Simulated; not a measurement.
The parent structure is a 12-atom supercell of V in the bcc (W type) structure (space group Im-3m, No. 229) at its relaxed geometry.

```xyz
12
Lattice="-2.9587 2.9587 2.9587 2.9587 -2.9587 2.9587 4.4380 4.4380 -1.4793" Properties=species:S:1:pos:R:3 pbc="T T T"
V      0.0000     0.0000     0.0000
V      1.4793    -1.4793     1.4793
V     -1.4793     1.4793     1.4793
V      0.0000     0.0000     2.9587
V      1.4793     1.4793     1.4793
V      2.9587     2.9587     0.0000
V      2.9587     0.0000     2.9587
V      4.4380     1.4793     1.4793
V      0.0000     2.9587     2.9587
V      1.4793     4.4380     1.4793
V      1.4793     1.4793     4.4380
V      2.9587     2.9587     2.9587
```

Level of theory: DFT with PBEsol, PAW potentials and a 420 eV plane-wave cutoff, scalar-relativistic without spin-orbit coupling.

For the base:

The pressure is 0.0 GPa.

The change: a neutral H interstitial (started 1.56 Å from the nearest host atom), atoms relaxed at fixed cell.

### Question
How does this affect the final site of the added atom, pressure, total moment of the cell and largest displacement of a host atom from its site in the perfect cell?

### Answer
The final site of the added atom is 4 V at 1.73 Å; the pressure goes from zero to 3.6 GPa; the total moment of the cell is 0.0 μB; the largest displacement of a host atom from its site in the perfect cell is 0.09 Å.

Magnetic state unchecked against other starts. In so small a cell the defect repeats every few ångströms: this is an ordered compound at several per cent, not a dilute defect. The cell with H started with no symmetry (P1) and relaxed to C2. The seeded moments were lost for the base. Run without spin polarisation: V.
